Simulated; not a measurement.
A structure of TiSe2 on TiSe2 on TiSe2 (TiSe2 octahedral (1T); facing atoms over hollows or bridges) off equilibrium:

```
CELL_PARAMETERS angstrom
      3.48297     0.00000     0.00000
     -1.74149     3.01634     0.00000
      0.00000     0.00000    33.50000
ATOMIC_POSITIONS crystal
  Se 0.66667 0.33333 0.26866
  Ti 0.00000 0.00000 0.31493
  Se 0.33333 0.66667 0.36119
  Se 0.66667 0.33333 0.45373
  Ti 0.33333 0.66667 0.50000
  Se 0.00000 0.00000 0.54627
  Se 0.66667 0.33333 0.63881
  Ti 0.00000 0.00000 0.68507
  Se 0.33333 0.66667 0.73134
```

These are PBE+D3(BJ) (plane waves to 420 eV, PAW) values and carry that method's errors. No spin–orbit coupling; the runs are not spin-polarised. Its k-point mesh 15×15×1, Fermi–Dirac width 0.05 eV. A dipole correction is on.

What forces act on the atoms (eV/Å, in the order given)?


```json
[
 {"atom": "Se1", "Fx": "0.000", "Fy": "0.000", "Fz": "-0.181"},
 {"atom": "Ti2", "Fx": "0.000", "Fy": "0.000", "Fz": "0.116"},
 {"atom": "Se3", "Fx": "0.000", "Fy": "0.000", "Fz": "0.140"},
 {"atom": "Se4", "Fx": "0.000", "Fy": "0.000", "Fz": "-0.189"},
 {"atom": "Ti5", "Fx": "0.000", "Fy": "0.000", "Fz": "0.058"},
 {"atom": "Se6", "Fx": "0.000", "Fy": "0.000", "Fz": "0.131"},
 {"atom": "Se7", "Fx": "0.000", "Fy": "0.000", "Fz": "-0.176"},
 {"atom": "Ti8", "Fx": "0.000", "Fy": "0.000", "Fz": "-0.056"},
 {"atom": "Se9", "Fx": "0.000", "Fy": "0.000", "Fz": "0.157"}
]
```
